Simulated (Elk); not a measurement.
Elk is run on HgSe (F-43m, 2 atoms in the cell), and the run fails. The aim is a self-consistent single point with DFT, PBE, all-electron FP-LAPW, Elk's shipped species files, default APW+lo basis.

Input:

```
tasks
  1

xctype
  20

rgkmax
  7.0

rmtscf
  0.9

stype
  1

swidth
  0.00999582

avec
    0.0000000000    5.7581712463    5.7581712463
    5.7581712463    0.0000000000    5.7581712463
    5.7581712463    5.7581712463    0.0000000000

sppath
  './'

atoms
  2   : nspecies
  'Hg.in'   : spfname
  1   : natoms; atposl, bfcmt below
  0.0000000000  0.0000000000  0.0000000000    0.0 0.0 0.0
  'Se.in'   : spfname
  1   : natoms; atposl, bfcmt below
  0.7500000000  0.7500000000  0.7500000000    0.0 0.0 0.0

ngridk
  6 6 6
```

Log, with long lists cut:

```
│ Elk code version 10.2.4 │

All units are atomic (Hartree, Bohr, etc.)

│ Ground-state run resuming from STATE.OUT │

Lattice vectors :
   0.000000000       5.758171246       5.758171246
   5.758171246       0.000000000       5.758171246
   5.758171246       5.758171246       0.000000000

Unit cell volume      :    381.8420256
   [... lines left out ...]
 atomic positions (lattice), magnetic fields (Cartesian) :
   1 :   0.75000000  0.75000000  0.75000000    0.00000000  0.00000000  0.00000000

Total number of atoms per unit cell :    2

Spin treatment :
 spin-unpolarised

Number of Bravais lattice symmetries :   48
Number of crystal symmetries         :   24
Crystal has no inversion symmetry
Complex Hermitian eigensolver will be used

k-point grid :      6     6     6
k-point offset :    0.000000000       0.000000000       0.000000000
k-point set is reduced with full crystal symmetry group
Total number of k-points :       22

Muffin-tin radius times maximum |G+k| :    7.000000000
 using average radius
Maximum |G+k| for APW functions       :    2.991452991
Maximum (1/2)|G+k|²                   :    4.474395500
Maximum |G| for potential and density :    12.00000000
 potential will be trimmed for |G| > 2 gkmax
Constant for pseudocharge density :    8
Radial integration step length :    4

G-vector grid sizes :     32    32    32
Number of G-vectors :    11113

Maximum angular momentum used for
 APW functions                      :    8
 outer part of muffin-tin           :    6
 inner part of muffin-tin           :    1

Total nuclear charge    :   -114.0000000
Total core charge       :    80.00000000
Total valence charge    :    34.00000000
Total excess charge     :    0.000000000
Total electronic charge :    114.0000000

Effective Wigner radius, rₛ :   0.9281754734

Number of empty states         :    8
Total number of valence states :   25
Total number of core states    :   80

Total number of local-orbitals :   32

Exchange-correlation functional :     20     0     0
 Perdew-Burke-Ernzerhof, Phys. Rev. Lett. 77, 3865 (1996)
 gradient requirement :    1
 generalised gradient approximation (GGA)

Smearing type :    1
 Methfessel-Paxton order 1, Phys. Rev. B 40, 3616 (1989)
Smearing width :   0.9995820000E-02
Effective electronic temperature (K) :    3156.430308

Mixing type :    3
 Broyden mixing, J. Phys. A: Math. Gen. 17, L317 (1984)
```

The error message:

```
Error(readstate): error opening STATE.OUT
```

Q: Read the log: what does the program object to, and what is the fix?

A: The fault is a restart without a saved state. Task 1 resumes a self-consistent ground-state run from the file STATE.OUT of an earlier run, and that file can't be opened. To fix it, start from atomic densities with task 0. The program stopped before any SCF iteration.

The sound input it was made from differs as follows (other fixes are possible):
```diff
-  1
+  0
```

With that input, the run converged in 14 iterations: total energy -601161.5966 eV; Fermi level (on the code's own zero) 3.90 eV (DFT, PBE, all-electron FP-LAPW, Elk's shipped species files, default APW+lo basis).

On the sound input: the starting cell comes from a database of computed structures (which also holds hypothetical and non-ambient phases and stackings), without a prior relaxation at this level. Its lattice was rescaled by a random factor within 2.5 % of one. Values depend on the basis (sphere radii, cutoffs, local orbitals), which need not be converged. The run gives no clean gap (levels at the Fermi energy touch, overlap or are partly filled at this smearing), which alone does not show that the compound is a metal.
